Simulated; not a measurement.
Reference: SrO (Fm-3m), PBE, rigid bands (plane waves, PAW, scalar-relativistic); axes and stresses refer to this cell.

```yaml
crystal:
  lattice:
    - [0.00000, 2.56121, 2.56121]
    - [2.56121, 0.00000, 2.56121]
    - [2.56121, 2.56121, 0.00000]
  atoms:
    - { symbol: Sr, position: [0.00000, 0.00000, 0.00000] }
    - { symbol: O, position: [0.50000, 0.50000, 0.50000] }
```

* **hole conductivity mass**: 1.36 mₑ
* **Seebeck coefficient, n-type 1e19 cm⁻³**: -321 μV/K
* **electron conductivity mass**: 0.52 mₑ

**Question.** After one change the values are hole conductivity mass 1.04 mₑ; Seebeck coefficient, n-type 1e19 cm⁻³ -240 μV/K; electron conductivity mass 0.52 mₑ. Which change was made?
A. biaxial stress in (111) of -3.6 GPa (compression positive)
B. uniaxial stress along [001] of 5.4 GPa (compression positive)
C. biaxial stress in (001) of 5.4 GPa (compression positive)
D. biaxial stress in (111) of 5.4 GPa (compression positive)

**Answer.** B, uniaxial stress along [001] of 5.4 GPa (compression positive)

Masses are for dilute carriers at 300 K, harmonic means over directions unless an axis is named. Seebeck coefficients are for the stated density at 300 K, with one relaxation time for all states and whether or not that doping can be reached. Spin-orbit coupling is left out unless a row names it. Stresses and pressures are the targets of the relaxation.  The structure type is held under load, also where the real crystal would transform.
